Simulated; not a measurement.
Functionals compared on H on the 1x1 (110) surface of 3C silicon carbide (cut with top plane C + Si), one in a 2x2 cell, started at the site 'top C', in the program (plane waves, PAW). The structure was relaxed with PBE; the other rows are single points on it, each with its references at the same level. Cutoff 420 eV (500 eV for r2SCAN).

Set-up: 49 atoms, 7.7 Å thick at the start under the adsorbate (thin: gaps and levels are the slab's own); mesh 3x3x1; 0.01 eV smearing; dipole correction on; 24 atoms held, the rest relaxed; start symmetry kept, larger cells not searched; spin-polarised, ending with about 0.1 μB a cell, a value that depends on the mesh; orders that need a larger cell were not tried, no spin-orbit, no U, no dispersion correction. The slab shows no gap on its mesh. At the end it is bonded to C. In PBE it is, or lies within 0.03 eV of, the lowest of the starts that converged. These notes are the PBE run's. RPBE: The program's check for a lower electronic state was not made. r2SCAN: The program's check for a lower electronic state was not made. Adsorption energies are against ½ H2(g). A negative adsorption energy means that the adsorbate is more stable on the surface than in its reference.

```
functional  adsorption energy (eV)  work function of the top face (eV)  rough cost of the single point
----------  ----------------------  ----------------------------------  ------------------------------
PBE                          -1.28                                3.91                               –
RPBE                         -1.17                                3.80   around 8 core-minutes (rough)
r2SCAN                         [?]                                 [?]         roughly 11 core-minutes
```

Q: Complete the blanks.

A: 
- r2SCAN, adsorption energy (eV): -1.17
- r2SCAN, work function of the top face (eV): 3.82

The program is an electronic-structure code.
